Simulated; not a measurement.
## Rutile NiF2

Method: HSE06 (PAW).

Settings: plane-wave cutoff 500 eV, 6×6×8 k mesh (along the axes of the cell as run), gaussian smearing 0.02 eV, spin-polarised start, scalar-relativistic PAW data made under PBE.

Cell (relaxed with r²SCAN):

```xyz
6
Lattice="4.6419 0.0000 0.0000 0.0000 4.6419 0.0000 0.0000 0.0000 3.0797" Properties=species:S:1:pos:R:3 pbc="T T T"
Ni     2.3209     2.3209     1.5398
Ni     0.0000     0.0000     0.0000
F      3.2325     3.2325     0.0000
F      1.4094     1.4094     0.0000
F      3.7303     0.9115     1.5398
F      0.9115     3.7303     1.5398
```

| Item | Result |
|---|---|
| band gap | 5.49 eV (on the SCF k mesh) |

Note: the magnetic order was assumed, not searched for or taken from measurement; a magnet's gap depends somewhat on the PAW data; cell and atoms aren't relaxed at this level (pressure 2.3 GPa).

It cost about 16 core-minutes (a rough figure) of CPU time.

The program is a first-principles code.
